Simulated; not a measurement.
**ZnS under load (space group I-4m2): band-edge transport data**

Here is the system:

```xyz
2
Lattice="0.0000 2.6088 2.8769 2.6088 0.0000 2.8769 2.6088 2.6088 0.0000" Properties=species:S:1:pos:R:3 pbc="T T T"
Zn     0.0000     0.0000     0.0000
S      1.3044     1.3044     1.4385
```

Computed with PBE with spin-orbit coupling, rigid bands (plane waves, PAW). Condition of this run: uniaxial stress along [001] of -5 GPa (compression positive) (the target of the relaxation). Cell: cell and atoms relaxed with PBEsol, then loaded as said.

```json
{
 "band_gap": "1.95 eV",
 "electron conductivity mass (300 K, dilute)": "0.182 mₑ",
 "hole conductivity mass (300 K, dilute)": "0.59 (x), 0.59 (y), 0.77 (z) mₑ",
 "effective density of states N_c (300 K)": "1.9e18 cm⁻³",
 "effective density of states N_v (300 K)": "2.7e19 cm⁻³",
 "density_of_states_mass_electrons": "0.180 mₑ",
 "density_of_states_mass_holes": "1.05 mₑ",
 "Seebeck coefficient, n-type 1e19 cm⁻³, 300 K": "-105 μV/K",
 "Seebeck coefficient, p-type 1e19 cm⁻³, 300 K": "348 μV/K",
 "best p-type power factor at 300 K for τ = 10 fs (best axis; densities from 1e16 to 1e21 cm⁻³ tried, whether or not they can be reached)": "13.8 μW/(cm·K²) at 1e20 cm⁻³"
}
```

Rigid bands; masses and Seebeck coefficients take one relaxation time τ for all states and one kind of carrier; polarons and phonon drag are left out. Geometry: cell and atoms relaxed with PBEsol.
